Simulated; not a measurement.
**Response to strain in Rh**

The reference is Rh in the fcc (Cu type) structure (space group Fm-3m, No. 225; relaxed with 0.1 eV smearing).

```xyz
1
Lattice="0.0000 1.9160 1.9160 1.9160 0.0000 1.9160 1.9160 1.9160 0.0000" Properties=species:S:1:pos:R:3 pbc="T T T"
Rh     0.0000     0.0000     0.0000
```

Cartesian axes are those of the cell as printed.

Strains are applied to the cell and any free atomic positions relax; under biaxial strain the out-of-plane vector relaxes too.

Computed with PBE, scalar-relativistic without spin-orbit coupling.

Notes on the quantities. energy relative to the base: free energy F; in-plane stress: mean in-plane stress (compression positive).

| case | energy relative to the base | out-of-plane strain | in-plane stress |
|---|---|---|---|
| base | 0 meV/atom | – | – |
| biaxial strain −3.00 %, plane normal [001], relaxed out of plane | +37 meV/atom | +2.74 % | +15.0 GPa |
| biaxial strain −2.50 %, plane normal [001], relaxed out of plane | +26 meV/atom | +2.27 % | +12.2 GPa |
| biaxial strain −2.00 %, plane normal [001], relaxed out of plane | +16 meV/atom | +1.80 % | +9.5 GPa |
| biaxial strain −1.00 %, plane normal [001], relaxed out of plane | +3.9 meV/atom | +0.89 % | +4.5 GPa |
| biaxial strain +0.50 %, plane normal [001], relaxed out of plane | +0.9 meV/atom | -0.44 % | -2.1 GPa |
| biaxial strain +1.00 %, plane normal [001], relaxed out of plane | +3.6 meV/atom | -0.88 % | -4.0 GPa |
| biaxial strain +1.50 %, plane normal [001], relaxed out of plane | +8.0 meV/atom | -1.32 % | -5.9 GPa |
| biaxial strain +2.00 %, plane normal [001], relaxed out of plane | +14 meV/atom | -1.75 % | -7.6 GPa |
| biaxial strain +2.50 %, plane normal [001], relaxed out of plane | [?] | [?] | [?] |

Question: Some entries are withheld; estimate them.

Answer: 
- biaxial strain +2.50 %, plane normal [001], relaxed out of plane, energy relative to the base: +21 meV/atom
- biaxial strain +2.50 %, plane normal [001], relaxed out of plane, out-of-plane strain: -2.19 %
- biaxial strain +2.50 %, plane normal [001], relaxed out of plane, in-plane stress: -9.2 GPa

Stability against distortions was not tested. The final runs are not spin-polarised. Rh lies near a magnetic instability that expansion can trigger; it was not tested.
